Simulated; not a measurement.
```
P
1.0
    3.25388     0.00000     0.00000
   -1.62694     2.81794     0.00000
    0.00000     0.00000    33.01000
P
8
Direct
  0.33333   0.66667   0.30099
  0.66667   0.33333   0.33869
  0.33333   0.66667   0.42336
  0.66667   0.33333   0.46099
  0.33333   0.66667   0.53901
  0.66667   0.33333   0.57665
  0.33333   0.66667   0.66130
  0.66667   0.33333   0.69901
```

These are PBE+D3(BJ) (plane waves to 420 eV, PAW) values and carry that method's errors. Spin–orbit coupling is left out; PBE gaps are too small against experiment. Its k-point mesh 12×12×1, Fermi–Dirac width 0.01 eV. A dipole correction is on.

Question: Name the layers and their stacking, and give its gap.

Answer: 4 layers of blue-P, started at parallel, no shift (facing atoms over hollows or bridges; blue-P a predicted or substrate-bound sheet, here free).
| Quantity | Value |
|---|---|
| step of the vacuum level across the stack (top less bottom) | 0.00 eV |
| PBE gap over the mesh and listed points off it | closed |
